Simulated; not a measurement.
# A computed series for YN: response to strain

The reference is YN in the rock salt structure (space group Fm-3m, No. 225; a = 4.896 Å). Axes: x, y, z lie along the cube axes.

Strains are applied to the cell and any free atomic positions relax.

All numbers come from r2SCAN, PAW, 500 eV (without spin-orbit coupling).

Notes on the quantities. energy relative to the base: free energy F; pressure: mean of the normal stresses, compression positive.

```json
[
 {"case": "base", "band gap": "0.58 eV", "smallest direct gap": "0.98 eV", "energy relative to the base": "0 meV/atom", "pressure": "0.00 GPa"},
 {"case": "tensor shear ε_xy = +1.43 %", "band gap": "0.51 eV", "smallest direct gap": "___", "energy relative to the base": "+4.9 meV/atom", "pressure": "0.01 GPa"},
 {"case": "tensor shear ε_xy = +1.71 %", "band gap": "0.49 eV", "smallest direct gap": "0.87 eV", "energy relative to the base": "___", "pressure": "0.01 GPa"},
 {"case": "tensor shear ε_xy = +0.29 %", "band gap": "0.57 eV", "smallest direct gap": "0.97 eV", "energy relative to the base": "+0.2 meV/atom", "pressure": "0.00 GPa"},
 {"case": "tensor shear ε_xy = +2.00 %", "band gap": "0.47 eV", "smallest direct gap": "0.85 eV", "energy relative to the base": "+9.6 meV/atom", "pressure": "0.01 GPa"},
 {"case": "tensor shear ε_xy = +0.86 %", "band gap": "0.54 eV", "smallest direct gap": "0.93 eV", "energy relative to the base": "+1.8 meV/atom", "pressure": "0.00 GPa"},
 {"case": "tensor shear ε_xy = +0.57 %", "band gap": "0.55 eV", "smallest direct gap": "0.95 eV", "energy relative to the base": "___", "pressure": "0.00 GPa"},
 {"case": "tensor shear ε_xy = +1.14 %", "band gap": "0.52 eV", "smallest direct gap": "0.91 eV", "energy relative to the base": "+3.1 meV/atom", "pressure": "0.00 GPa"}
]
```

Some entries are withheld; estimate them.


- tensor shear ε_xy = +1.43 %, smallest direct gap: 0.89 eV
- tensor shear ε_xy = +1.71 %, energy relative to the base: +7.0 meV/atom
- tensor shear ε_xy = +0.57 %, energy relative to the base: +0.8 meV/atom

No phonon test of stability was made.
